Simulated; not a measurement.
Band structure of AgGaS2 (I-42d, 8 atoms in the cell).

```yaml
crystal:
  lattice:
    - [-2.94365, 2.94365, 5.26382]
    - [2.94365, -2.94365, 5.26382]
    - [2.94365, 2.94365, -5.26382]
  atoms:
    - { symbol: Ga, position: [0.50000, 0.50000, 0.00000] }
    - { symbol: Ga, position: [0.25000, 0.75000, 0.50000] }
    - { symbol: Ag, position: [0.00000, 0.00000, 0.00000] }
    - { symbol: Ag, position: [0.75000, 0.25000, 0.50000] }
    - { symbol: S, position: [0.87500, 0.83500, 0.46000] }
    - { symbol: S, position: [0.16500, 0.62500, 0.04000] }
    - { symbol: S, position: [0.37500, 0.41500, 0.54000] }
    - { symbol: S, position: [0.58500, 0.12500, 0.96000] }
```

Computed with PBE (plane waves, PAW).

Settings: kpoints.mp_grid.grid = 4 4 4; hamiltonian.xc = pbe; hamiltonian.pseudopotentials = {kind: paw} (the program's default PAW files); scf.occupations.method = fermi_dirac; scf.occupations.width = 0.02 eV; kpoints.band_path.npoints = 8.

The starting cell has typed, rounded lattice constants, without a prior relaxation at this level. Its lattice was rescaled by a random factor within 2.5 % of one.

Question: Predict the gap along the standard path and the places of the band edges.

Answer: The gap along the path is 0.88 eV, direct at Γ to within 0.01 eV.

Levels in eV from the top of the valence band on the path, bands 41 to 48:
```csv
point,41,42,43,44,45,46,47,48
Γ,-1.49,-0.28,-0.28,0.00,0.88,2.94,3.38,4.48
X,-0.72,-0.72,-0.42,-0.42,2.23,2.23,3.81,3.81
Y,-0.79,-0.79,-0.47,-0.47,2.44,2.44,4.11,4.11
S,-1.33,-1.24,-0.52,-0.19,2.80,3.13,3.44,4.21
Z,-1.00,-1.00,-0.76,-0.76,3.02,3.02,3.34,3.34
S1,-1.33,-1.24,-0.52,-0.19,2.80,3.13,3.44,4.21
N,-1.35,-1.32,-0.58,-0.24,2.69,3.24,4.04,4.71
P,-0.81,-0.81,-0.56,-0.56,2.52,2.52,3.51,3.51
Y1,-0.79,-0.79,-0.47,-0.47,2.44,2.44,4.11,4.11
```

Keys are those of the program.
